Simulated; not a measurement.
Input and output of a self-consistent single point for the (110) slab of Ta (cut from a parent of space group no. 229; 4 atoms in the cell) (unnamed code)

Computed with PBE (plane waves, PAW; the unnamed code).

Input:

Unnamed-code input:
```yaml
# Ta
crystal:
  lattice:
    - [2.872173, 0.000000, 0.000000]
    - [-3.829564, 2.707911, 0.000000]
    - [0.000000, 0.000000, 21.035303]
  atoms:
    - { symbol: Ta, position: [0.000000, 0.000000, 0.332774] }
    - { symbol: Ta, position: [1.000000, 0.500000, 0.444258] }
    - { symbol: Ta, position: [1.000000, 1.000000, 0.555742] }
    - { symbol: Ta, position: [1.000000, 0.500000, 0.667226] }
basis:
  ecutwfc: 420.0 eV
kpoints:
  mp_grid: { grid: [13, 13, 1] }
hamiltonian:
  xc: pbe
  pseudopotentials: { kind: paw }
scf:
  occupations: { method: gaussian, width: 0.1 eV }
output:
  forces: true
  eigenvalues: true
  stress: true
```

The program printed (abridged):

```
WARN dft: RAYON_NUM_THREADS=1 ignored (pool sized by the plan → 1); use --threads N
Pseudopotentials: kind: paw
Pseudopotential: Ta, paw, valence charge 13
Crystal: 4 atoms, lattice volume = 163.604 Å³
Basis set: ecut = 420 eV, 3205 PW (Γ), exchange–correlation on 40×64×288 points (8 copies of the dense FFT grid, shifted against one another)
Bands: 32, of which v1, the nominal top of the filled ones, is band 26 counted from 1 (25 counted from 0)
Symmetry: 8 space group operations
Space group: Cmme (ITA 67), of the structure as read, at distance tolerance 5.5e-5 Å
k-points: 49 of 169
Initial density: superposition of atomic densities (neutral atoms: chi_scale 0, normalization atom), corrected by the library's trained network
Initial wavefunctions: pseudopotential atomic-orbital guess
Eigensolver: davidson
Functional: x = pbe(κ = 0.804, μ = 0.2195149727645171), c = pbe(β = 0.06672455060314922)
SCF iter   1: F=—  HF=-39726.715995 eV  |F-HF|=—  |Δ(HF+E_count)|=         —  Δρ=5.83e-3  dr2=1.16e0  ethr=1.77e-3  ⟨swp⟩=6.8  Hψ=7376  notcnv=0
all-band conjugate gradients solve this SCF's bands
preconditioner: auto → LDOS
SCF iter   2: F=—  HF=-39726.678639 eV  |F-HF|=—  |Δ(HF+E_count)|=   3.74e-2  Δρ=1.74e-3  dr2=1.20e-2  ethr=1.77e-3  ⟨swp⟩=1.2  Hψ=1971  notcnv=0  defer=3
SCF iter   3: F=—  HF=-39726.678358 eV  |F-HF|=—  |Δ(HF+E_count)|=   2.81e-4  Δρ=5.63e-4  dr2=2.26e-3  ethr=2.31e-5  ⟨swp⟩=2.9  Hψ=3140  notcnv=0  defer=26
SCF iter   4: F=—  HF=-39726.678246 eV  |F-HF|=—  |Δ(HF+E_count)|=   1.12e-4  Δρ=1.18e-4  dr2=6.18e-5  ethr=4.35e-6  ⟨swp⟩=2.3  Hψ=2287  notcnv=0  defer=26
SCF iter   5: F=—  HF=-39726.678258 eV  |F-HF|=—  |Δ(HF+E_count)|=   1.23e-5  Δρ=3.24e-5  dr2=3.23e-6  ethr=1.19e-7  ⟨swp⟩=2.3  Hψ=2326  notcnv=0  defer=25
SCF iter   6: F=—  HF=-39726.678260 eV  |F-HF|=—  |Δ(HF+E_count)|=   1.50e-6  Δρ=1.18e-5  dr2=4.75e-7  ethr=6.22e-9  ⟨swp⟩=2.6  Hψ=2852  notcnv=0  defer=25
SCF iter   7: F=-39726.678260 eV  HF=-39726.678260 eV  |F-HF|=2.37e-8  |Δ(HF+E_count)|=   2.42e-7  Δρ=2.81e-6  dr2=1.10e-8  ethr=1.92e-10  ⟨swp⟩=12.3  Hψ=7964  notcnv=0
SCF 1 converged in 7 iterations: F = -39726.678260 eV  dr2 = 1.10e-8
SCF converged after 7 iterations
Free energy (F): -39726.678260 eV
Harris-Foulkes:  -39726.678260 eV  (|F-HF|=2.37e-8)
Internal energy: -39726.654220 eV  (E = F + TS)
E sigma→0 (E₀):  -39726.666240 eV
Entropy (-TS):   -0.024040 eV (-6.010 meV/atom)
Fermi energy:    5.724222 eV
--- Per-component energies (eV) ---
  E_band       = -1091.316689
  E_kinetic    = 1455.353165
  E_local      = -37126.023923  (includes V_loc(G=0)·N_el)
  E_nonlocal   = 58.801924
  E_hartree    = 17890.495516
  E_xc         = -869.296119
  E_vxc        = -810.117945  (∫ρ·V_xc dr)
  E_paw        = -33585.461307  (= ΣΔE_a)
  E_vpaw       = -450.328253  (= ΣTr[D̂ρ^β])
  E_aug_tail   = 0.000562  (compensation charges beyond the density's cutoff)
  E_ewald      = 12449.475962
  E_smearing   = -0.024040  (= −TS)
  E_closure    = 0.000000  (closes the sum)
  Σ components = -39726.678260   (vs F -39726.678260, Δ=0.00e0)
--- Forces (eV/Å), atoms counted from 1 ---
  atom   1  Ta    -0.00000000    -0.00000000     0.52421633
  atom   2  Ta    -0.00000000     0.00000000    -0.39009959
  atom   3  Ta     0.00000000    -0.00000000     0.39009959
  atom   4  Ta     0.00000000     0.00000000    -0.52421633
  max |Σ_I F_I| component: 2.07e-25 eV/Å
--- Stress (GPa, compression-positive) ---
       -3.893069       0.196961      -0.000000
        0.196961      -3.753797      -0.000000
       -0.000000      -0.000000      -2.716005
  P = ⅓ Tr σ = -3.4543 GPa (-34.543 kbar)
  The stress holds the Pulay correction. Without it, at fixed plane waves, as pw.x and ABINIT print it: P = -3.4780 GPa
--- Band table (eV; the first three rows and the last of 49) ---
  k-point 0: bands = ["-61.7898", "-61.7896", "-61.4258", "-61.3714", "-28.6202", "-28.5085", "-28.0573", "-27.9546", "-27.9450", "-27.7406", "-27.7406", "-27.6377", "-27.6075", "-27.4653", "-27.4380", "-27.4348", "-1.6970", "-0.5706", "0.7151", [...]
  k-point 1: bands = ["-61.7866", "-61.7864", "-61.4220", "-61.3692", "-28.6057", "-28.5035", "-28.0827", "-27.9822", "-27.9467", "-27.7671", "-27.7657", "-27.6818", "-27.5850", "-27.4989", "-27.4629", "-27.4492", "-1.5087", "-0.3908", "0.9039", [...]
  k-point 2: bands = ["-61.7778", "-61.7776", "-61.4113", "-61.3631", "-28.5655", "-28.4915", "-28.1612", "-28.0813", "-27.9748", "-27.8188", "-27.8078", "-27.7687", "-27.6144", "-27.5807", "-27.5040", "-27.4577", "-0.9754", "0.1013", "1.4052", [...]
  k-point 48: bands = ["-61.6960", "-61.6959", "-61.3257", "-61.2849", "-28.7011", "-28.6906", "-28.4337", "-28.3537", "-28.3491", "-28.3345", "-28.3096", "-28.2700", "-28.0304", "-27.9064", "-27.8345", "-27.5662", "1.7858", "2.2679", "2.3491", [...]
```

The run converged in 7 iterations.

The starting cell has typed, rounded lattice constants, without a prior relaxation at this level. The slab is cut from that crystal, and its faces are unrelaxed. Its lattice was rescaled by up to half a per cent. Spin-orbit coupling is off. Spin polarisation is off.
